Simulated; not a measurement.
Defect migration in 3C silicon carbide: C vacancy, neutral cell. The step: one C atom jumps into the vacancy from a nearby C site; the atom moves 3.18 Å along (0.00, -0.51, -0.51) of the unit cell; the moving atom starts with neighbours 2 Si at 1.88, 2 Si at 1.89 Å and ends with 2 Si at 1.88, 2 Si at 1.89 Å. A PBE band (plane-wave PAW, a 2×2×2 k-point mesh shifted by half a step, 64 host sites, 92 SCF runs with any check of the saddle's order, static, no finite-size correction) gives a forward barrier of 3.73 eV. The saddle point's order was not checked, and it lies on a symmetry element of the cell, where a band can be held. The charge state is imposed; whether it is stable for some Fermi level was not computed. Forms of the defect that were not tried may lie lower.

Single points at the band's start and saddle point can refine it. Rough cost of one point, in units of the band's mean SCF on the same machine:

```tsv
Level	Cost of one point
PBE, a 3×3×3 k-point mesh shifted by half a step	about 4
r2SCAN at 500 eV, a 2×2×2 k-point mesh shifted by half a step	about 3
```

Problem. Which of these move the barrier by more than 0.1 eV, and how far does each move it?

Solution. PBE, a 3×3×3 k-point mesh shifted by half a step: -0.03 eV; r2SCAN at 500 eV, a 2×2×2 k-point mesh shifted by half a step: +0.35 eV. Each functional is compared with PBE at the same k-points.

The program is an electronic-structure code.
